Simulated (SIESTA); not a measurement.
## Several settings converged on AlSb (R3m, 2 atoms in the cell)

```yaml
crystal:
  lattice:
    - [0.00000, 3.06079, 3.06079]
    - [3.06079, 0.00000, 3.06079]
    - [3.06079, 3.06079, 0.00000]
  atoms:
    - { symbol: Al, position: [0.00472, 0.00472, 0.00472] }
    - { symbol: Sb, position: [0.25000, 0.25000, 0.25000] }
```

Base method: GGA PBE, numerical atomic orbitals DZP, PseudoDojo PBE standard norm-conserving potentials (rewritten from UPF to PSML) (SIESTA).

Base settings: XC.functional = GGA; XC.authors = PBE; potentials = PseudoDojo PBE standard; PAO.BasisSize = DZP; PAO.EnergyShift = 0.01 Ry; MeshCutoff = 300 Ry; kgrid.MonkhorstPack = 3 3 3; OccupationFunction = FD; ElectronicTemperature = 0.01 eV; MaxSCFIterations = 150.

**The cutoff for other potential files**

Level: DFT, GGA PBE, numerical atomic orbitals DZP, PseudoDojo PBE stringent norm-conserving potentials (rewritten from UPF to PSML).

In this ladder: pseudopotentials = PseudoDojo PBE stringent.

The second cell is the first with its lattice scaled by 0.98.

The k-mesh stays at the base's 3 × 3 × 3 while the real-space mesh is refined, so the ladder's end is converged at best in this setting alone.

Only quantities that move along the ladder and can be compared are tabulated; the gap is left out on so coarse a mesh.

```tsv
MeshCutoff	free energy less the last step's (meV/atom)	energy of the compressed cell less the first (meV/atom)	pressure (GPa)
165 Ry (199 Ry used)	-15.36	43.90	2.21
210 Ry (227 Ry used)	-10.49	44.03	2.24
255 Ry (287 Ry used)	-4.43	42.22	2.02
300 Ry (354 Ry used)	-2.27	42.06	2.00
450 Ry (510 Ry used)	-0.56	41.92	1.98
600 Ry (645 Ry used)	0.00	41.70	2.00
```

Coarsest MeshCutoff that holds the energy of the compressed cell less the first within 1 meV/atom of the last step, with all finer ones: 255 Ry (287 Ry used); the step before is off by 2.3 meV/atom.

Coarsest MeshCutoff that holds the free energy within 5 meV/atom of the last step, with all finer ones: 255 Ry (287 Ry used); the step before is off by 10 meV/atom.

Coarsest MeshCutoff that holds the pressure within 0.1 GPa of the last step, with all finer ones: 255 Ry (287 Ry used); the step before is off by 0.24 GPa.

The energy difference between the two cells stays within 1 meV/atom of the last step's from 255 Ry on, the total only from 450 Ry on: much of the error is common to both cells and cancels.

Two neighbours can agree and both be off: 165 Ry and 210 Ry differ by 0.13 meV/atom in the energy of the compressed cell less the first, yet lie about 2.3 meV/atom from the last step.

**The setting basis size**

Level: DFT, GGA PBE, numerical atomic orbitals TZP, PseudoDojo PBE standard norm-conserving potentials (rewritten from UPF to PSML).

Moved along: PAO.BasisSize.

The second cell is the first with its lattice scaled by 0.98.

The mesh stays at the base's, so the ladder's end is converged at best in this setting alone.

The sets are ordered by size and need not be nested.

Only quantities that move along the ladder and can be compared are tabulated; the gap is left out on so coarse a mesh.

```csv
basis (functions),energy of the compressed cell less the first (meV/atom),pressure (GPa),largest difference of a force vector from the last step's (eV/Å)
SZ (13),103.07,7.42,0.178
DZ (21),75.53,4.78,0.053
SZP (23),89.73,6.28,0.098
DZP (31),61.78,3.66,0.005
TZP (39),59.89,3.56,0.000
```

Coarsest basis (functions) that holds the forces within 0.01 eV/Å of the last step, with all finer ones: DZP (31); the step before is off by 0.098 eV/Å.

Coarsest basis (functions) that holds the energy of the compressed cell less the first within 1 meV/atom: not settled: the last two steps still differ by 1.9 meV/atom, over half the tolerance, so the ladder does not show it.

Coarsest basis (functions) that holds the pressure within 1 GPa of the last step, with all finer ones: DZP (31); the step before is off by 2.7 GPa.

On the base run: the starting cell has typed, rounded lattice constants, without a prior relaxation at this level. Its lattice was rescaled by up to half a per cent. One atom was moved a little off its site on purpose. Values carry the incompleteness of an atom-centred basis. In the base run, with a pressure of about 4 GPa the cell is away from its equilibrium volume at this level.

Left out of this page: 1 run of the series failed or unconverged; 2 runs of the series outside the window shown, repeating another row's setting, or not comparable.
